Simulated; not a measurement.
AlNi: response to strain

The parent structure is AlNi in the CsCl type structure (space group Pm-3m, No. 221; a = 2.8931 Å; not spin-polarised; relaxed with 0.1 eV smearing). Axes: x, y, z lie along the cube axes.

Strains are applied to the cell and any free atomic positions relax; under biaxial strain the out-of-plane vector relaxes too.

Calculations: PBE/PAW, no spin-orbit coupling, earlier PAW set.

Candidates:
(a) biaxial strain +2.60 %, plane normal [111], relaxed out of plane
(b) strain tensor (xx, yy, zz, yz, xz, xy) = (−2.75, +3.27, +0.37, −0.93, −0.23, +0.47) %
(c) biaxial strain −4.18 %, plane normal [111], relaxed out of plane
(d) strain tensor (xx, yy, zz, yz, xz, xy) = (−0.85, +1.08, −1.55, +1.97, −0.09, −1.86) %

Notes on the quantities. energy relative to the base: free energy F.

### Question
Order them by energy relative to the base, highest first.

### Answer
(c) biaxial strain −4.18 %, plane normal [111], relaxed out of plane (+51 meV/atom), (a) biaxial strain +2.60 %, plane normal [111], relaxed out of plane (+17 meV/atom), (d) strain tensor (xx, yy, zz, yz, xz, xy) = (−0.85, +1.08, −1.55, +1.97, −0.09, −1.86) % (+16 meV/atom), (b) strain tensor (xx, yy, zz, yz, xz, xy) = (−2.75, +3.27, +0.37, −0.93, −0.23, +0.47) % (+6.9 meV/atom)

No phonon test of stability was made. Starting moments died away, wholly or in part, for the base; another magnetic solution may exist. All final runs are without spin polarisation.
